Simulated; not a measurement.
A user runs the program on a (100) slab of BaF2 (cut from a parent of space group no. 225; 12 atoms in the cell) and asks whether the run is sound. The aim is a self-consistent single point with DFT, PBE, plane waves, PAW files.

Cell that was meant: a = 4.3217 Å, b = 6.1118 Å, c = 26.8950 Å, α = 90.00°, β = 90.00°, γ = 135.00°.

Part of the input:

Input:
```yaml
    - { symbol: F, position: [0.500000, 0.000000, 0.528935] }
    - { symbol: F, position: [0.500000, 0.000000, 0.644677] }
    - { symbol: F, position: [0.500000, 0.500000, 0.644677] }
basis:
  ecutwfc: 105.0
kpoints:
  mp_grid: { grid: [5, 5, 1] }
hamiltonian:
```

The program printed (abridged):

```
   [... lines left out ...]
Bands: 60, of which v1, the nominal top of the filled ones, is band 48 counted from 1 (47 counted from 0)
Symmetry: 8 space group operations
Space group: P4mm (ITA 99), of the structure as read, at distance tolerance 7.9e-5 Å
k-points: 6 of 25
Initial density: superposition of atomic densities (neutral atoms: chi_scale 0, normalization atom)
Initial wavefunctions: pseudopotential atomic-orbital guess
Eigensolver: davidson
Functional: x = pbe(κ = 0.804, μ = 0.2195149727645171), c = pbe(β = 0.06672455060314922)
SCF iter   1: F=—  HF=-29826.826035 eV  |F-HF|=—  |Δ(HF+E_count)|=         —  Δρ=4.16e-1  dr2=4.51e2  ethr=3.10e-3  p=-0.000 e·Å  D=-2.57e-7 V/Å  ΔV_dip=0.00 eV  dr2_dipole=3.42e0  V_vac-E_F(+/−)=3.66/3.66 eV  ⟨swp⟩=11.2  Hψ=1880  notcnv=0
all-band conjugate gradients solve this SCF's bands
efield: sawtooth ramp at fractional position 0.9500 (placed from the atoms, in the widest stretch of the axis that holds none …
   [... lines left out ...]
WARN: efield: at this solve's end the planar-averaged density reaches 4.19e-4 e/Å³ inside the ramp window [0.9128, 0.0872] (bound 1e-5 e/Å³) …
SCF 1 converged in 22 iterations: F = -29622.036875 eV  dr2 = 3.99e-8
the forces of this run sum to 5.860e-2 eV/Å along one axis, over √12 times 1.000e-2 eV/Å (the walk's relax.f_tol, or that key's default on a run that moves no …
Free energy (F): -29622.036875 eV
Internal energy: -29622.023438 eV  (E = F + TS)
E sigma→0 (E₀):  -29622.030156 eV
Entropy (-TS):   -0.013438 eV (-1.120 meV/atom)
Fermi energy:    -0.893522 eV
Dipole field:    D = 0.369404 V/Å  (p = 1.025464 e·Å, saw-weighted, corrected)
Work function:   Φ+ = withheld (plateau slope 1.7e-1 eV/Å)   Φ− = withheld (plateau slope 1.3e-1 eV/Å)
   [... lines left out ...]
Levels:          The Fermi level and band energies are counted from a zero that moves with the ramp; work functions are not
   [... lines left out ...]
  atom   7  F      0.00000000     0.00000000     0.89510994
  atom   8  F      0.00000000    -0.00000000     0.89510994
  atom   9  F      0.00000000     0.00000000     0.77110475
  atom  10  F      0.00000000     0.00000000     0.77110475
  atom  11  F     -0.00000000    -0.00000000    -0.04355322
  atom  12  F     -0.00000000     0.00000000    -0.04355322
```

**Question.** Can these results be used? Check the input.

**Answer.** The run is not sound. The fault is a basis or grid far too coarse for these potentials. Far below the cutoff that the potentials were made for, the basis cannot represent the orbitals near the nuclei, and energies, forces and above all the stress go wrong. To fix it, restore the cutoff that the potentials need and check convergence. The run converged in 22 iterations without an error; against the sound input the free energy rises by 55.1 eV/atom and the largest force goes from 2.054 to 2.843 eV/Å.

The sound input it was made from differs as follows (other fixes are possible):
```diff
-basis:
-  ecutwfc: 105.0
```

With that input, the run converged in 26 iterations: free energy E − TS (on the zero of these files) -30282.9776 eV; Fermi level (on the code's own zero) -0.58 eV; largest force (vector length) 2.054 eV/Å (DFT, PBE, plane waves, PAW files).

On the sound input: the starting cell comes from a database of computed structures (which also holds hypothetical and non-ambient phases and stackings), without a prior relaxation at this level. The slab is cut from that crystal, and its faces are unrelaxed. Its lattice was rescaled in the plane by a random factor within 2.5 % of one. Spin polarisation is off, though cut faces can carry moments; the slab shows no gap. It is polar, with one face ending in Ba and the other in F, so it has a dipole across it and its missing gap says nothing about bulk BaF2, an insulator with a wide gap. Forces in this geometry exceed 1 eV/Å.
